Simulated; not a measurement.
Start from Si in the diamond structure (space group Fd-3m, No. 227; a = 5.444 Å).

The other end (x = 1) is Ge in the diamond structure (space group Fd-3m, No. 227): 22.84 Å³/atom, gap 0.36 eV.

The values are results of an electronic-structure code, r2SCAN, PAW, cutoff 500 eV, without spin-orbit coupling, not measurements.

Base values:

```
Item                                 Value
---------------------  -------------------
Band gap                           0.78 eV
Valence-band top at Γ  0.00, 0.00, 0.00 eV
```

Now apply this change: a fraction x = 0.667 of the Si sites is given to Ge, ordered in a cell of 6 atoms (starting symmetry I-4m2) and fully relaxed.

Tabulated Pauling electronegativity and covalent radius: Si 1.90, 1.11 Å; Ge 2.01, 1.20 Å.

Starting cell:

```yaml
crystal:
  lattice:
    - [0.00000, -2.79989, -2.79989]
    - [0.00000, -2.79989, 2.79989]
    - [-8.39968, 2.79989, 0.00000]
  atoms:
    - { symbol: Ge, position: [0.83333, 0.83333, 0.66667] }
    - { symbol: Ge, position: [0.16667, 0.16667, 0.33333] }
    - { symbol: Ge, position: [0.50000, 0.50000, 0.00000] }
    - { symbol: Si, position: [0.25000, 0.75000, 0.50000] }
    - { symbol: Si, position: [0.58333, 0.08333, 0.16667] }
    - { symbol: Ge, position: [0.91667, 0.41667, 0.83333] }
```

**Question.** How does this affect the mixing energy, band gap and valence-band top at Γ?

**Answer.** The mixing energy amounts to +11 meV/atom; the band gap falls by 0.05 eV to 0.73 eV; the valence-band top at Γ (three highest levels, from the VBM) changes from 0.00, 0.00, 0.00 eV to 0.00, 0.00, -0.03 eV.

Each cell is one ordered arrangement of few atoms, which overstates ordering effects compared with a random alloy. Stability against distortions was not tested.
